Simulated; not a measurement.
Consider KF in the rock salt structure (space group Fm-3m, No. 225; a = 5.421 Å). Axes: x, y, z lie along the cube axes.

All numbers come from plane-wave PAW DFT at the PBE level (unnamed code 420 eV), no SOC.

Before the change:

| Item | Result |
|---|---|
| Band gap | 5.96 eV |

It is then changed as follows: compressive biaxial strain of 1.67 % in the plane normal to [111], as in epitaxy on a mismatched substrate; the out-of-plane cell vector and the atoms relax.

### Question
What does the calculation give for the out-of-plane strain after the change?

### Answer
The out-of-plane strain amounts to +1.39 %.

### Question
What happens to the band gap?

### Answer
The band gap grows by 0.09 eV, from 5.96 eV to 6.05 eV.

Whether these cells are dynamically stable was not tested.
